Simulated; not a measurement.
Starting structure for a constructed model of the (100) surface of fcc Ag, a pseudomorphic layer of Fe in the host's stacking (bottom of the slab: a bare face, its two planes held).

```
CELL_PARAMETERS angstrom
      2.93338     0.00000     0.00000
      0.00000     2.93338     0.00000
      0.00000     0.00000    28.50000
ATOMIC_POSITIONS crystal
  Ag 0.50000 0.50000 0.28275
  Ag 0.00000 0.00000 0.35553
  Ag 0.50000 0.50000 0.42831
  Ag 0.00000 0.00000 0.50108
  Ag 0.50000 0.50000 0.57386
  Ag 0.00000 0.00000 0.64664
  Fe 0.50000 0.50000 0.71725
```

Level of theory: PBE (plane waves to 420 eV, PAW).

Model: 7-atom slab, 12.4 Å thick at the start, 13x13x1 mesh, Fermi-Dirac 0.1 eV, dipole correction, 2 atoms held, the rest relaxed; held to the start's symmetry, so lower structures may exist; spin-polarised, no spin-orbit, no U. Held atoms (counted from 1): 1, 2.

### Question
Which atoms move most when this structure relaxes, how far, and what energy is gained?

### Answer
the energy falls by 0.064 eV. The run ends with a moment of 3.1 μB a cell. It is one candidate, not shown to be the stable structure of the face. Moves over a fifth of the largest (Å, atoms counted from 1):

```tsv
atom	Δx	Δy	Δz
Fe7	0.00	0.00	-0.17
Ag6	0.00	0.00	0.05
```

Path of the relaxation:

| step | E − E_final (eV) | largest force component (eV/Å) |
|---|---|---|
| 1 | 0.064 | 0.542 |
| 2 | 0.001 | 0.047 |
| 3 | 0.000 | 0.012 |
